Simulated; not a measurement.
A 96-atom cell of Zr on the Hf site in polar orthorhombic HfO2, charge +1, off equilibrium (a step of a relaxation). Computed with PBE, PAW (plane waves to 420 eV). 2×2×2 shifted k-points, spin-polarised from a moment of 1 μB. The relaxation began from the geometry relaxed at the charge before, with small random moves.

```
96
Lattice="10.588 0.000 0.000 0.000 10.138 0.000 0.000 0.000 10.202" Properties=species:S:1:pos:R:3 pbc="T T T"
Zr     0.142     1.364     1.341
Hf     2.464     1.326     3.866
Hf     2.823     3.709     1.325
Hf     5.115     3.707     3.866
O      0.721     0.338     3.184
O      1.214     2.703     0.038
O      1.450     2.737     2.596
O      1.912     0.332     0.573
O      3.362     4.736     3.140
O      3.854     2.344     0.046
O      4.074     2.347     2.587
O      4.589     4.742     0.578
Hf     0.176     1.336     6.420
Hf     2.476     1.363     8.961
Hf     2.829     3.709     6.408
Hf     5.120     3.709     8.975
O      0.714     0.344     8.242
O      1.212     2.711     5.134
O      1.439     2.714     7.684
O      1.940     0.334     5.694
O      3.366     4.724     8.226
O      3.864     2.338     5.140
O      4.080     2.341     7.693
O      4.586     4.729     5.682
Hf     0.173     6.413     1.322
Hf     2.476     6.440     3.862
Hf     2.821     8.796     1.305
Hf     5.136     8.778     3.875
O      0.717     5.395     3.138
O      1.210     7.783     0.035
O      1.434     7.788     2.586
O      1.942     5.410     0.590
O      3.391     9.796     3.133
O      3.860     7.424     0.045
O      4.085     7.420     2.588
O      4.589     9.790     0.590
Hf     0.176     6.425     6.423
Hf     2.481     6.417     8.970
Hf     2.828     8.779     6.428
Hf     5.127     8.786     8.966
O      0.735     5.406     8.228
O      1.224     7.788     5.157
O      1.441     7.794     7.707
O      1.927     5.396     5.673
O      3.369     9.791     8.243
O      3.869     7.410     5.146
O      4.092     7.404     7.698
O      4.585     9.788     5.686
Hf     5.452     1.356     1.322
Hf     7.769     1.354     3.869
Hf     8.104     3.716     1.307
Hf    10.419     3.719     3.885
O      6.009     0.337     3.127
O      6.492     2.721     0.054
O      6.734     2.706     2.602
O      7.226     0.326     0.579
O      8.645     4.720     3.132
O      9.164     2.363     0.043
O      9.367     2.339     2.615
O      9.874     4.719     0.588
Hf     5.465     1.354     6.411
Hf     7.763     1.337     8.976
Hf     8.111     3.700     6.422
Hf    10.422     3.713     8.962
O      6.010     0.343     8.235
O      6.511     2.722     5.139
O      6.720     2.720     7.694
O      7.225     0.328     5.701
O      8.664     4.724     8.234
O      9.159     2.333     5.151
O      9.393     2.344     7.708
O      9.880     4.727     5.691
Hf     5.470     6.425     1.321
Hf     7.769     6.415     3.861
Hf     8.110     8.776     1.310
Hf    10.412     8.766     3.882
O      6.005     5.398     3.131
O      6.518     7.791     0.044
O      6.726     7.788     2.596
O      7.233     5.399     0.580
O      8.691     9.816     3.128
O      9.152     7.411     0.049
O      9.371     7.406     2.595
O      9.889     9.785     0.590
Hf     5.471     6.420     6.420
Hf     7.776     6.422     8.960
Hf     8.115     8.778     6.422
Hf    10.426     8.780     8.980
O      6.016     5.400     8.240
O      6.516     7.784     5.152
O      6.731     7.790     7.699
O      7.230     5.393     5.684
O      8.650     9.804     8.236
O      9.156     7.403     5.144
O      9.376     7.408     7.700
O      9.877     9.782     5.678
```

### Question
Which atoms (counted from 1) feel the largest forces, and how much energy is released by the end of this relaxation?

### Answer

```json
[
 {"atom": "Zr1", "Fx": "0.26", "Fy": "-0.19", "Fz": "-0.33", "size (eV/Å)": "0.46"},
 {"atom": "O58", "Fx": "-0.31", "Fy": "-0.20", "Fz": "0.00", "size (eV/Å)": "0.37"},
 {"atom": "O81", "Fx": "-0.26", "Fy": "-0.13", "Fz": "-0.08", "size (eV/Å)": "0.30"},
 {"atom": "O7", "Fx": "-0.21", "Fy": "-0.20", "Fz": "0.05", "size (eV/Å)": "0.30"},
 {"atom": "O8", "Fx": "0.25", "Fy": "-0.10", "Fz": "0.11", "size (eV/Å)": "0.29"},
 {"atom": "Hf2", "Fx": "0.11", "Fy": "0.25", "Fz": "0.08", "size (eV/Å)": "0.28"}
]
```
Relaxation lowers the energy by 0.090 eV.
